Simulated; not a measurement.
Take WSi2 (space group I4/mmm, No. 139; relaxed with 0.1 eV smearing) as the base.

```
WSi2
1.0
   -1.61446     1.61446     3.93486
    1.61446    -1.61446     3.93486
    1.61446     1.61446    -3.93486
W Si
1 2
Cartesian
  0.00000   0.00000   0.00000
  0.00000   0.00000   2.63257
  0.00000   0.00000   5.23716
```

Cartesian axes are those of the cell as printed.

Calculations: unnamed code, PBE, PAW, cutoff 420 eV, spin-orbit coupling left out.

Now apply this change: uniaxial stress, 8 GPa compression along x; all other stress components relax to zero.

Task: What happens to the strain response?

Result: The strain response (xx, yy, zz) amounts to (−2.07, +0.55, +0.29) %.

Task: How does this affect the energy relative to the base?

Result: The energy grows by 7.0 meV/atom.

Beyond what the load breaks, stability against distortions was not tested. The final runs are not spin-polarised.
